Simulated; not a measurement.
A structure of WSe2 on MoSe2 (MoSe2 trigonal-prismatic (1H); WSe2 trigonal-prismatic (1H); facing atoms over hollows or bridges; layers strained to one cell) off equilibrium:

```
CELL_PARAMETERS angstrom
      3.28228     0.00000     0.00000
     -1.64114     2.84254     0.00000
      0.00000     0.00000    27.80000
ATOMIC_POSITIONS crystal
  Se 0.66667 0.33333 0.32374
  Mo 0.33333 0.66667 0.38381
  Se 0.66667 0.33333 0.44388
  Se 0.33333 0.66667 0.55540
  W  0.66667 0.33333 0.61583
  Se 0.33333 0.66667 0.67626
```

Level of theory: PBE+D3(BJ) (plane waves to 420 eV, PAW). Spin–orbit coupling is left out; the runs are not spin-polarised. Its k-point mesh 12×12×1, Fermi–Dirac width 0.01 eV. A dipole correction is on.

### Question
What forces act on the atoms (eV/Å, in the order given)?

### Answer
| atom | Fx | Fy | Fz |
|---|---|---|---|
| Se1 | 0.000 | 0.000 | -0.066 |
| Mo2 | 0.000 | 0.000 | 0.017 |
| Se3 | 0.000 | 0.000 | 0.086 |
| Se4 | 0.000 | 0.000 | -0.111 |
| W5 | 0.000 | 0.000 | -0.014 |
| Se6 | 0.000 | 0.000 | 0.089 |
